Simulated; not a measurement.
Unnamed-code run on YbB2Ru3 (P6/mmm, 6 atoms in the cell): self-consistent single point.

Level of theory: LDA (PW92), PAW files made with PBE (plane waves; the unnamed code).

```xyz
6
Lattice="5.5889 0.0000 0.0000 -2.7945 4.8402 0.0000 0.0000 0.0000 2.9620" Properties=species:S:1:pos:R:3 pbc="T T T"
Yb     0.0000     0.0000     0.0000
B      2.7945     1.6134     0.0000
B      0.0000     3.2268     0.0000
Ru    -1.3972     2.4201     1.4810
Ru     2.7945     0.0000     1.4810
Ru     1.3972     2.4201     1.4810
```

Reference input (self-consistent single point, DFT, PBEsol, plane waves, PAW files made with PBE): basis.ecutwfc = 420 eV; kpoints.mp_grid.grid = 6 6 9; hamiltonian.xc = pbesol; hamiltonian.pseudopotentials = {kind: paw} (the program's default PAW files); scf.occupations.method = fermi_dirac; scf.occupations.width = 0.1 eV. This run's input differs from it in these lines:

Unnamed-code input:
```diff
@@ -17,3 +17,3 @@
 hamiltonian:
-  xc: pbesol
+  xc: lda
   pseudopotentials: { paw: { folder: ./paw }, kind: paw }
```

Output, abridged:

```
SCF iter   1: F=—  HF=-31143.065412 eV  |F-HF|=—  |Δ(HF+E_count)|=         —  Δρ=1.60e-1  dr2=2.88e1  ethr=3.10e-3  ⟨swp⟩=5.9  Hψ=6918  notcnv=0
all-band conjugate gradients solve this SCF's bands
preconditioner: auto → Kerker (q_TF=auto, 2.716 Å⁻¹)
SCF iter   2: F=—  HF=-31138.651326 eV  |F-HF|=—  |Δ(HF+E_count)|=    4.41e0  Δρ=7.15e-2  dr2=5.54e0  ethr=3.10e-3  ⟨swp⟩=3.4  Hψ=3716  notcnv=0  defer=1
   [... lines left out ...]
SCF iter   9: F=—  HF=-31137.461017 eV  |F-HF|=—  |Δ(HF+E_count)|=   1.22e-5  Δρ=6.12e-5  dr2=1.21e-6  ethr=3.80e-8  ⟨swp⟩=2.1  Hψ=3003  notcnv=0  defer=4
SCF iter  10: F=—  HF=-31137.461018 eV  |F-HF|=—  |Δ(HF+E_count)|=   7.73e-7  Δρ=2.48e-5  dr2=2.64e-7  ethr=1.55e-9  ⟨swp⟩=2.9  Hψ=3132  notcnv=0  defer=4
SCF iter  11: F=—  HF=-31137.461018 eV  |F-HF|=—  |Δ(HF+E_count)|=   1.49e-7  Δρ=1.83e-5  dr2=2.85e-7  ethr=1.28e-10  ⟨swp⟩=9.7  Hψ=10276  notcnv=0
SCF iter  12: F=-31137.461018 eV  HF=-31137.461018 eV  |F-HF|=3.00e-8  |Δ(HF+E_count)|=   8.96e-9  Δρ=4.70e-6  dr2=2.04e-8  ethr=1.28e-10  ⟨swp⟩=4.0  Hψ=7118  notcnv=0
SCF 1 converged in 12 iterations: F = -31137.461018 eV  dr2 = 2.04e-8
Free energy (F): -31137.461018 eV
Internal energy: -31137.192193 eV  (E = F + TS)
E sigma→0 (E₀):  -31137.326605 eV
Entropy (-TS):   -0.268825 eV (-44.804 meV/atom)
Fermi energy:    17.547751 eV
--- Forces (eV/Å), atoms counted from 1 ---
  atom   1  Yb    -0.00000000    -0.00000000     0.00000000
   [... zero for the other atoms too ...]
--- Stress (GPa, compression-positive) ---
      -15.297534       0.000000       0.000000
        0.000000     -15.297534      -0.000000
       -0.000000      -0.000000     -11.281730
  P = ⅓ Tr σ = -13.9589 GPa (-139.589 kbar)
  The stress holds the Pulay correction. Without it, at fixed plane waves, as pw.x and ABINIT print it: P = -14.1622 GPa
```

The run converged in 12 iterations. Against the reference run the pressure goes from -9.22 to -13.96 GPa.

The starting cell comes from a database of computed structures (which also holds hypothetical and non-ambient phases and stackings), without a prior relaxation at this level. Its lattice was rescaled by a random factor within 2.5 % of one. Spin polarisation is off. With a pressure of about -14 GPa the cell is away from its equilibrium volume at this level. The unnamed code's pressure includes its estimate of the finite-basis (Pulay) stress.
